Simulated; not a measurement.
## A computed series for Sb: pressure series

Consider Sb in the A7 type structure (space group R-3m, No. 166; a = 4.2685 Å, c = 10.7177 Å (hexagonal axes)).

Cell and atoms are relaxed at each pressure.

Calculations: PBEsol-D3(BJ)/PAW, without spin-orbit coupling.

Notes on the quantities. enthalpy: H = E + PV relative to the base's energy.

```
variant            volume per atom       enthalpy
-----------------  ---------------  -------------
base                      28.19 Å³              –
pressure −2 GPa           29.45 Å³  -0.36 eV/atom
pressure −1 GPa           28.77 Å³  -0.18 eV/atom
pressure 0.9 GPa          27.70 Å³  +0.16 eV/atom
pressure 2.1 GPa          27.10 Å³  +0.36 eV/atom
pressure 4.5 GPa          25.98 Å³  +0.76 eV/atom
pressure 9 GPa            24.84 Å³  +1.47 eV/atom
pressure 15 GPa           23.62 Å³  +2.38 eV/atom
pressure 22.5 GPa         22.43 Å³  +3.46 eV/atom
pressure 30 GPa           21.52 Å³  +4.48 eV/atom
```

Load acts through the strain it causes; cell and atoms are relaxed under it. Whether these cells are dynamically stable was not tested. No other phases were tried under pressure. Along this pressure series the structure jumps between pressure 2.1 GPa and pressure 4.5 GPa; from 4.5 GPa on the relaxed cells are simple cubic (Pm-3m), no longer A7.
